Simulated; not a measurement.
Defect migration in zinc-blende BN: N vacancy, charge state +1. The step: a nearby N atom hops onto the vacant site; the atom moves 2.53 Å along (0.00, -0.49, -0.49) of the unit cell; the moving atom starts with neighbours B at 1.53, 2 B at 1.57, B at 1.59 Å and ends with B at 1.53, 2 B at 1.57, B at 1.59 Å. DFT values are from the program (plane-wave PAW, 420 eV unless said) in a cell of 64 host sites, spin-restricted, static, with no finite-size correction. The charge state is imposed; whether it is stable for some Fermi level was not computed. Forms of the defect that were not tried may lie lower. For the PBE band: the saddle point's order was not checked, and it lies on a symmetry element of the cell, where a band can be held.

```csv
Level,Forward barrier (eV),Cost of the band or of the saddle's single point
"CHGNet universal potential (has no charge state), its own band",2.83,-
"PBE, a 2×2×2 k-point mesh shifted by half a step, band relaxed",7.34,roughly 25 core-minutes
"PBE, a 3×3×3 k-point mesh shifted by half a step, same geometries",7.35,very roughly 70 core-seconds
"r2SCAN at 500 eV, a 2×2×2 k-point mesh shifted by half a step, same geometries",7.67,roughly 60 core-seconds
```

The program is a quantum-chemistry and plane-wave code.
